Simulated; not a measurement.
Defect: interstitial Li in Zn(GaSe2)2 (I-4), charge state +1. Level of theory: PBE, PAW (plane waves to 420 eV).

Settings: 56 host sites, the relaxed PBE lattice, the Γ point alone, smearing 0.01 eV, spin-restricted, no image-charge correction. Static, classical nuclei. The charge state is imposed; whether it is stable for some Fermi level was not computed. Sites that were not tried may lie lower.

The step: one Li atom jumps by itself; the atom moves 2.54 Å along (0.00, 0.00, 0.23) of the unit cell; the moving atom starts with neighbours 4 Se at 2.47 Å and ends with 2 Ga at 2.96, Ga at 3.05; 2 Se at 2.43, 2 Se at 2.55; 2 Zn at 2.95 Å. On the band's own sampling the forward barrier is 0.84 eV. Harmonic modes of the moving Li atom alone, all others held, come from finite differences of 0.015 Å. The saddle point's order was not checked.

### Question
Which three frequencies does the atom have at the start and at the saddle point?

### Answer
start 10.9, 11.0, 11.1 THz; saddle point 4.9i, 2.5 and 17.0 THz.

### Question
What attempt frequency and zero-point change of the barrier follow from these modes alone, and what classical rate at 500 K?

### Answer
ν = (10.9 × 11.0 × 11.1) / (2.5 × 17.0) ≈ 32 THz. The zero-point energy changes the barrier by h/2 × (19.5 − 33.0) THz = -0.028 eV. The classical rate is ν exp(−0.84/0.0431) ≈ 100000 s⁻¹. One atom's modes give a rough prefactor, not that of the whole cell.
